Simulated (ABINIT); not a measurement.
Input and output of a self-consistent single point for KI (Fm-3m, 2 atoms in the cell) (ABINIT)

Method: PBE, norm-conserving pseudopotentials (PseudoDojo nc-sr-05 PBE standard) (plane waves; ABINIT 10.0.3).

Input:

```
# KI, PseudoDojo nc-sr-05 PBE standard
pp_dirpath "./"
pseudos "K.upf, I.upf"
acell 3*1.0 Angstrom
rprim
         0.0000000000    3.5350000000    3.5350000000
         3.5350000000    0.0000000000    3.5350000000
         3.5350000000    3.5350000000   -0.0000000000
natom 2
ntypat 2
znucl 19 53
typat 1 2
xred
         0.0000000000    0.0000000000    0.0000000000
         0.5000000000    0.5000000000    0.5000000000
ecut 37 Ha
ixc 11
occopt 3
tsmear 0.00183747
nband 13
kptopt 1
ngkpt 4 4 4
nshiftk 1
shiftk 0 0 0
nstep 50
tolvrs 1.0e-11
prtwf 0
prtden 0
```

The program printed (abridged):

```
 Symmetries : space group Fm -3 m (#225); Bravais cF (face-center cubic)

 -outvars: echo values of preprocessed input variables --------
            acell      1.8897261329E+00  1.8897261329E+00  1.8897261329E+00 Bohr
             ecut      3.70000000E+01 Hartree
              ixc          11
         kptrlatt        4    0    0      0    4    0      0    0    4
          kptrlen      3.77888153E+01
            natom           2
            nband          13
            ngfft          54      54      54
             nkpt           8
            nstep          50
             nsym          48
           ntypat           2
           occopt           3
            rprim      0.0000000000E+00  3.5350000000E+00  3.5350000000E+00
                       3.5350000000E+00  0.0000000000E+00  3.5350000000E+00
                       3.5350000000E+00  3.5350000000E+00 -0.0000000000E+00
          spgroup         225
           tolvrs      1.00000000E-11
           tsmear      1.83747000E-03 Hartree
            typat      1  2
             xred      0.0000000000E+00  0.0000000000E+00  0.0000000000E+00
                       5.0000000000E-01  5.0000000000E-01  5.0000000000E-01
            znucl       19.00000   53.00000

== DATASET  1 ==================================================================

 Exchange-correlation functional for the present dataset will be:
  GGA: Perdew-Burke-Ernzerhof functional - ixc=11
 Citation for XC functional:
  J.P.Perdew, K.Burke, M.Ernzerhof, PRL 77, 3865 (1996)

 Real(R)+Recip(G) space primitive vectors, cartesian coordinates (Bohr,Bohr^-1):
 R(1)=  0.0000000  6.6801819  6.6801819  G(1)= -0.0748483  0.0748483  0.0748483
 R(2)=  6.6801819  0.0000000  6.6801819  G(2)=  0.0748483 -0.0748483  0.0748483
 R(3)=  6.6801819  6.6801819  0.0000000  G(3)=  0.0748483  0.0748483 -0.0748483
 Unit cell volume ucvol=  5.9620396E+02 bohr^3
 Angles (23,13,12)=  6.00000000E+01  6.00000000E+01  6.00000000E+01 degrees

 getcut: wavevector=  0.0000  0.0000  0.0000  ngfft=  54  54  54
         ecut(hartree)=     37.000   => boxcut(ratio)=   2.08821

12 -101130 2 -1 2222                          pspcod,pspxc,lmax,lloc,mmax
     nproj     2     2     2     0

12 -101130 3 -1 1188                          pspcod,pspxc,lmax,lloc,mmax
     nproj     2     2     2     2

   4.36703725E+02                                ecore*ucvol(ha*bohr**3)

_setup2: Arith. and geom. avg. npw (full set) are    6410.078    6410.064

--- !BeginCycle
solver: {iscf: 7, nstep: 50, nline: 4, wfoptalg: 0, }
tolerances: {tolvrs: 1.00E-11, }
...

     iter   Etot(hartree)      deltaE(h)  residm     vres2
 ETOT  1  -43.086193653322    -4.309E+01 3.255E-02 8.860E+01
 ETOT  2  -43.103168683961    -1.698E-02 5.259E-03 4.223E+00
 ETOT  3  -43.103285098514    -1.164E-04 1.797E-03 6.261E-01
 ETOT  4  -43.103293621930    -8.523E-06 1.816E-03 8.444E-02
 ETOT  5  -43.103295227628    -1.606E-06 7.531E-04 1.899E-03
 ETOT  6  -43.103295356026    -1.284E-07 9.025E-04 7.656E-05
 ETOT  7  -43.103295358077    -2.050E-09 7.810E-04 2.779E-06
 ETOT  8  -43.103295358186    -1.089E-10 7.470E-04 1.085E-07
 ETOT  9  -43.103295358190    -4.732E-12 4.517E-04 1.233E-09
 ETOT 10  -43.103295358190     6.750E-13 1.040E-04 3.881E-11
 ETOT 11  -43.103295358192    -2.402E-12 1.898E-04 2.196E-12

 At SCF step   11       vres2   =  2.20E-12 < tolvrs=  1.00E-11 =>converged.

 Cartesian components of stress tensor (hartree/bohr^3)
  sigma(1 1)= -1.89304329E-05  sigma(3 2)=  0.00000000E+00
  sigma(2 2)= -1.89304329E-05  sigma(3 1)=  0.00000000E+00
  sigma(3 3)= -1.89304329E-05  sigma(2 1)=  0.00000000E+00

 ----iterations are completed or convergence reached----

 reduced coordinates (array xred) for    2 atoms
       0.000000000000      0.000000000000      0.000000000000
       0.500000000000      0.500000000000      0.500000000000
 cartesian forces (eV/Angstrom) at end:
    1     -0.00000000000000    -0.00000000000000    -0.00000000000000
    2     -0.00000000000000    -0.00000000000000    -0.00000000000000
 frms,max,avg= 0.0000000E+00 0.0000000E+00   0.000E+00  0.000E+00  0.000E+00 e/A
 length scales=  1.889726132886  1.889726132886  1.889726132886 bohr
              =  1.000000000000  1.000000000000  1.000000000000 angstroms
 Fermi (or HOMO) energy (hartree) =   0.05988   Average Vxc (hartree)=  -0.26546
 Eigenvalues (hartree) for nkpt=   8  k points:
 kpt#   1, nband= 13, wtk=  0.01563, kpt=  0.0000  0.0000  0.0000 (reduced coord)
  -1.04301   -0.43617   -0.43617   -0.43617   -0.38139    0.00451    0.00451    0.00451
   0.14987    0.24359    0.24359    0.24359    0.26997
      occupation numbers for kpt#   1
   2.00000    2.00000    2.00000    2.00000    2.00000    2.00000    2.00000    2.00000
   0.00000    0.00000    0.00000    0.00000    0.00000
 prteigrs : prtvol=0 or 1, do not print more k-points.

--- !EnergyTerms
comment             : Components of total free energy in Hartree
kinetic             :  1.34708091227828E+01
hartree             :  9.57354341001753E+00
xc                  : -1.04115598944171E+01
Ewald energy        : -2.74445526456585E+01
psp_core            :  7.32473705968014E-01
local_psp           : -3.51808557916469E+01
non_local_psp       :  6.15684673476195E+00
internal            : -4.31032953581922E+01
'-kT*entropy'       :  1.25439546998136E-15
total_energy        : -4.31032953581922E+01
total_energy_eV     : -1.17290031562272E+03
band_energy         : -5.55812198203160E+00
...

-Cartesian components of stress tensor (GPa)         [Pressure=  5.5695E-01 GPa]
- sigma(1 1)= -5.56952470E-01  sigma(3 2)=  0.00000000E+00
- sigma(2 2)= -5.56952470E-01  sigma(3 1)=  0.00000000E+00
- sigma(3 3)= -5.56952470E-01  sigma(2 1)=  0.00000000E+00

 Calculation completed.
```

The run converged in 11 iterations.

The starting cell has typed, rounded lattice constants, without a prior relaxation at this level.
